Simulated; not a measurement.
The parent structure is BeSe in the zinc blende structure (space group F-43m, No. 216; a = 5.162 Å). Axes: x, y, z lie along the cube axes.

One thing is altered: the symmetric strain tensor [-0.0154 -0.0004 0.0186; -0.0004 0.0001 -0.0011; 0.0186 -0.0011 -0.0078]; the atoms relax in the strained cell.

Level of theory: r2SCAN, no spin-orbit coupling.

Q: Give the band edges at the high-symmetry points of the new zone, measured from its valence-band maximum.

A: 
```json
[
 {"point": "Γ", "valence edge (eV)": "0.00", "conduction edge (eV)": "4.82"},
 {"point": "X", "valence edge (eV)": "-1.07", "conduction edge (eV)": "4.94"},
 {"point": "Y", "valence edge (eV)": "-1.09", "conduction edge (eV)": "4.91"},
 {"point": "Z", "valence edge (eV)": "-1.37", "conduction edge (eV)": "4.65"},
 {"point": "R", "valence edge (eV)": "-1.38", "conduction edge (eV)": "4.63"},
 {"point": "T", "valence edge (eV)": "-2.95", "conduction edge (eV)": "2.88"},
 {"point": "U", "valence edge (eV)": "-3.01", "conduction edge (eV)": "2.82"},
 {"point": "V", "valence edge (eV)": "-2.64", "conduction edge (eV)": "2.89"}
]
```

The gap is 2.82 eV, indirect, Γ → U.

Whether these cells are dynamically stable was not tested. k-point labels follow each cell's own Brillouin zone.
